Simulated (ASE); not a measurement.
LaB6 (CaB6 type), cell La8B48, started from the crystal [in the run: it stayed crystalline; mean temperature 299 K (target 300 K)]; MD at a mean temperature of 299 K and a mean pressure of 0.1 GPa, 2.3 ps sampled (in preparation the cell's shape was held).

Nuclei are classical, so zero-point motion is missing.

Task: What is the computed volume per atom; first peak of g(B-B); B-B-B angle; first peak of g(B-La) (the machine-learned potential CHGNet 0.3.0 (ASE))?

Result: 
The volume per atom is 10.4 Å³, the first peak of g(B-B) is 1.74 Å, height 8.4 and the B-B-B angle is mean 96°, spread 34°, most frequent near 58°. The first peak of g(B-La) is 3.05 Å, height 7.3.
